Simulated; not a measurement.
## By hand: formation energy of CdS (zinc blende, F-43m) from the elements

Consider the formation energy of CdS (zinc blende, F-43m) from the elements. Reaction: S (Fddd) + Cd (hcp) → CdS (zinc blende). The sign is products less reactants. The value is per atom of the solid.

CdS (zinc blende, F-43m), 2 atoms in the cell. Conventional cell: a = b = c = 5.853 Å, α = β = γ = 90.00°.

Setting: static, neutral cells (PAW) whose structures rest at the PBE+D3(BJ) level. The program runs with its PAW set soft_1. Other levels take these structures. The lattices are those relaxed with PBE+D3(BJ), so at other levels the solids can be strained, which adds to the spread. Larger cells are relaxed from a start prepared with the learned potential CHGNet, on a coarser mesh till forces fall under 0.03 eV/Å, which some starts already meet. A dispersion term (D3(BJ), or D4 for r2SCAN) was computed beside these levels and is taken off wherever the name lacks it.

Total energies of the cells in eV, at zero smearing width. They compare only within one column; the weights balance every element.

```csv
cell,atoms,weight,PBE,LDA
CdS (zinc blende),2,+32,-9157.88761,-8988.67805
S (Fddd),32,−1,-28864.73749,-27823.40384
Cd (hcp),2,−16,-16509.02172,-16235.85091
```

PBE: 32 × (-9157.88761) − (-28864.73749) − 16 × (-16509.02172) = -43.318 eV; dividing by 64 atoms gives -0.68 eV/atom.

LDA: 32 × (-8988.67805) − (-27823.40384) − 16 × (-16235.85091) = -40.679 eV; dividing by 64 atoms gives -0.64 eV/atom.

What follows from the PBE value: A formula unit of CdS has 2 atoms, so it forms with -0.6769 × 2 = -1.354 eV, or -130.6 kJ/mol at 96.485 kJ/mol per eV.
